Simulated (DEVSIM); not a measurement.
Device: Schottky contact on p-type In0.49Ga0.51P, at 300 K.

| layer (left to right) | material | thickness (μm) | Na (cm⁻³) | τn (s) | τp (s) |
|---|---|---|---|---|---|
| 1 | In0.49Ga0.51P | 2.60 | 2e15 | 5.4e-9 | 5.4e-9 |
| 2 | In0.49Ga0.51P | 2.70 | 1.2e18 | 5.4e-9 | 5.4e-9 |

Left contact: Schottky, work function 5.17 eV, emission velocity 7.4e6 cm/s. Right contact: ohmic. Voltage is applied to the left contact. Recombination: SRH at mid-gap, Auger. Mobility is μmin + (μ − μmin)/(1 + (N/Nref)^α).

Constants are typed, rounded textbook-type inputs, not results; the design itself was drawn at random and stands for no fabricated device. Values at 300 K.

| parameter | In0.49Ga0.51P |
|---|---|
| gap (eV) | 1.89 |
| affinity (eV) | 4 |
| permittivity | 11.8 |
| Nc (cm⁻³) | 9e17 |
| Nv (cm⁻³) | 1.3e19 |
| μn (cm²/Vs) | 1500 |
| μp (cm²/Vs) | 80 |
| μn,min | 400 |
| μp,min | 15 |
| Nref,n | 2e16 |
| Nref,p | 1.5e17 |
| αn | 0.7 |
| αp | 0.8 |
| Cn (cm⁶/s) | 3e-30 |
| Cp (cm⁶/s) | 3e-30 |

Model (solved in DEVSIM): 1D drift-diffusion, Boltzmann statistics, complete ionisation; no tunnelling, impact ionisation, image-force lowering or self-heating. Metal contacts follow the ideal Schottky-Mott rule: no Fermi-level pinning, no interface dipoles.

Question: Give the dark forward current.

Answer: 
```tsv
V (V)	J (A/cm²)
-0.05	-1.0e-5
-0.10	-7.7e-5
-0.20	-0.0032
-0.25	-0.020
-0.35	-0.56
-0.40	-1.9
-0.50	-7.8
-0.55	-12
-0.65	-20
-0.70	-25
-0.75	-29
-0.85	-39
-0.90	-44
-1.00	-54
-1.05	-59
-1.15	-69
-1.20	-74
-1.30	-84
-1.35	-89
-1.40	-94
-1.50	-100
-1.55	-110
-1.65	-120
-1.70	-130
-1.80	-140
-1.85	-140
-1.95	-150
-2.00	-160
```
